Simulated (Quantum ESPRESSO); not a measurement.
Parameter sweep on Mg6NbSi (Amm2, 8 atoms in the cell)

```xyz
8
Lattice="4.8173 0.0000 0.0000 0.0000 3.1255 5.3069 0.0000 -3.1255 5.3069" Properties=species:S:1:pos:R:3 pbc="T T T"
Mg     0.0000    -1.5355     6.2231
Mg     0.0000     1.5355     6.2231
Mg     0.0000     0.0000     3.5423
Mg     2.4086    -1.5812     4.4499
Mg     2.4086     1.5812     4.4499
Mg     2.4086     0.0000     1.7811
Nb     2.4086     0.0000     7.2094
Si     0.0000     0.0000     8.5763
```

Base run A: PBEsol, GBRV 1.5 ultrasoft (PBESOL) pseudopotentials run with Quantum ESPRESSO, self-consistent single point.

Its settings: ecutwfc = 40 Ry; ecutrho = 320 Ry; occupations = smearing; smearing = marzari-vanderbilt; degauss = 0.0073499 Ry; potentials = {Mg: mg_pbesol_v1.4.uspp.F.UPF, Nb: nb_pbesol_v1.uspp.F.UPF, Si: si_pbesol_v1.uspp.F.UPF}; K_POINTS = automatic 4 4 4 0 0 0; conv_thr = 1e-10 Ry; mixing_beta = 0.7.

The starting cell comes from a database of computed structures (which also holds hypothetical and non-ambient phases and stackings), without a prior relaxation at this level. Spin polarisation is off.

ΔF is the free energy per atom less that of run A. All runs share the 4 4 4 k-mesh, whose convergence was not tested, so the differences mix the effect of the smearing with k-sampling error and can change on a denser mesh. 

Runs:
- B: smearing: marzari-vanderbilt → gaussian
- C: smearing: marzari-vanderbilt → gaussian; degauss: 0.0073499 Ry → 0.02205 Ry
- D: smearing: marzari-vanderbilt → fermi-dirac; degauss: 0.0073499 Ry → 0.0036749 Ry
- E: smearing: marzari-vanderbilt → fermi-dirac; degauss: 0.0073499 Ry → 0.0147 Ry
- F: smearing: marzari-vanderbilt → methfessel-paxton; degauss: 0.0073499 Ry → 0.0036749 Ry
- G: smearing: marzari-vanderbilt → methfessel-paxton
- H: degauss: 0.0073499 Ry → 0.0036749 Ry
- I: degauss: 0.0073499 Ry → 0.02205 Ry
- J: occupations: smearing → tetrahedra_opt; smearing: marzari-vanderbilt → default; degauss: 0.0073499 Ry → default

| run | ΔF (meV/atom) | pressure (GPa) | largest force (eV/Å) |
|---|---|---|---|
| A | 0.00 | -1.46 | 0.197 |
| B | -1.99 | -1.42 | 0.179 |
| C | -14.0 | -1.31 | 0.112 |
| D | -2.9 | -1.41 | 0.172 |
| E | -40.7 | -1.11 | 0.050 |
| F | -0.65 | -1.43 | 0.205 |
| G | -0.54 | -1.44 | 0.192 |
| H | -0.59 | -1.44 | 0.197 |
| I | 2.1 | -1.42 | 0.139 |
| J | 9.9 | -1.31 | 0.054 |

Run B against A: The free energy drops by 2.0 meV/atom, the pressure hardly changes (-1.46 to -1.42 GPa) and the largest force goes from 0.197 to 0.179 eV/Å.

Run I against A: The free energy rises by 2.1 meV/atom, the pressure moves little (-1.46 to -1.42 GPa) and the largest force goes from 0.197 to 0.139 eV/Å.

Run F against A: The free energy hardly moves (within 1 meV/atom), the pressure hardly changes (-1.46 to -1.43 GPa) and the largest force goes from 0.197 to 0.205 eV/Å.
